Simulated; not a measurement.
Terminations of the (0001) surface of hcp Os, measured from the surface 'a pseudomorphic layer of Co in the host's stacking' [spin-polarised run]. Atoms come from or go to: Co: hcp Co, ferromagnetic, Cr: bcc Cr, antiferromagnetic, Os: hcp Os, Pd: fcc Pd, Re: hcp Re, Rh: fcc Rh, Sc: hcp Sc, Ta: bcc Ta, W: bcc W, Zn: hcp Zn. ΔE is the energy of forming the row's surface from that one (negative: more stable at these reservoirs); the vacuum level's shift is aligned on the shared bottom. No zero-point or thermal terms. These are constructed structures in small cells; real faces may alloy, dewet or reconstruct in larger ones, and not all known structures of the face are among them. Slabs of about 13 Å with all that they carry, Fermi-Dirac smearing of 0.1 eV. Bottom of the slabs: a bare face, its two planes held. Relaxed from the named starts with such symmetry as they have, on meshes of like density; energies extrapolated to zero smearing; no spin-orbit coupling, no U. Spin-polarised runs, if any, are marked in brackets, and their order is one that fits the cell; the others ran without spin. A dash marks a value that is undefined for that row (no clear gap, or no work function of a gapped slab) or was not read reliably on its mesh.

Level of theory: PBE (plane waves to 420 eV, PAW).

| surface | atoms added per 1x1 | ΔE per 1x1 (eV) | shift of the vacuum level (eV) | work function (eV) |
|---|---|---|---|---|
| a layer of Pd in place of the second plane | -1 Co, -1 Os, +1 Pd | ? | 1.12 | 5.67 |
| a pseudomorphic layer of Sc in the host's stacking | -1 Co, +1 Sc | ? | -0.48 | 4.07 |
| a pseudomorphic layer of W in the host's stacking | -1 Co, +1 W | 0.24 | 0.71 | 5.23 |
| a pseudomorphic layer of Rh in the host's stacking | -1 Co, +1 Rh | -0.42 | 0.44 | 4.97 |
| a layer of Sc in place of the second plane | -1 Co, -1 Os, +1 Sc | 0.27 | 0.61 | 5.12 |
| a pseudomorphic layer of Ta in the host's stacking | -1 Co, +1 Ta | ? | 0.64 | 5.18 |
| a layer of Re in place of the second plane | -1 Co, -1 Os, +1 Re | ? | 0.38 | 4.87 |
| a layer of Zn in place of the second plane | -1 Co, -1 Os, +1 Zn | 0.49 | 1.11 | 5.62 |
| a layer of Cr in place of the second plane [spin start, no net moment] | -1 Co, +1 Cr, -1 Os | -0.04 | 0.28 | 4.77 |
| a layer of Ta in place of the second plane | -1 Co, -1 Os, +1 Ta | 0.07 | 0.40 | 4.90 |
| a pseudomorphic layer of Pd in the host's stacking | -1 Co, +1 Pd | -0.60 | 0.35 | 4.89 |
| one row in 3 of the top plane missing | -1 Co, -0.333 Os | 0.51 | 0.36 | 4.86 |

**Question.** Some entries are withheld; supply them.

**Answer.** 
- a layer of Pd in place of the second plane, ΔE per 1x1 (eV): 0.72
- a pseudomorphic layer of Sc in the host's stacking, ΔE per 1x1 (eV): -0.08
- a pseudomorphic layer of Ta in the host's stacking, ΔE per 1x1 (eV): 0.04
- a layer of Re in place of the second plane, ΔE per 1x1 (eV): -0.36
